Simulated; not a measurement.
The reference is YNi$_{2}$B$_{2}$C (space group I4/mmm, No. 139; a = 3.5015 Å, c = 10.3301 Å; non-magnetic; a cell from a computed database, its experimental status unchecked). Axes: x, y, z lie along a, b, c of the conventional cell.

Calculations: PBEsol, PAW, 420 eV (no spin-orbit coupling).

Strains are applied to the cell and any free atomic positions relax; under stress the whole cell relaxes.

One change was made to it. Results:

The energy increases by 0.7 meV/atom; the volume per atom shrinks by 0.03 Å³ (10.55 Å³ → 10.52 Å³).

**Question.** Which change produced these results?
A. strain tensor (xx, yy, zz, yz, xz, xy) = (+0.97, +2.22, +0.01, −0.67, −0.37, −1.40) %
B. uniaxial stress, 2 GPa compression along x
C. uniaxial stress, 3 GPa tension along z

**Answer.** B, uniaxial stress, 2 GPa compression along x. For comparison, the volume per atom in the other runs: strain tensor (xx, yy, zz, yz, xz, xy) = (+0.97, +2.22, +0.01, −0.67, −0.37, −1.40) % gives 10.89 Å³; uniaxial stress, 3 GPa tension along z gives 10.61 Å³.

Without a gap, meshes like the base's 15×15×15 leave anisotropic stresses uncertain by several tenths of a GPa, and small strain energies with them. Beyond what the load breaks, stability against distortions was not tested. Seeded moments were not kept for the base. All final runs are without spin polarisation. An odd electron count without spin: YNi2B2C.
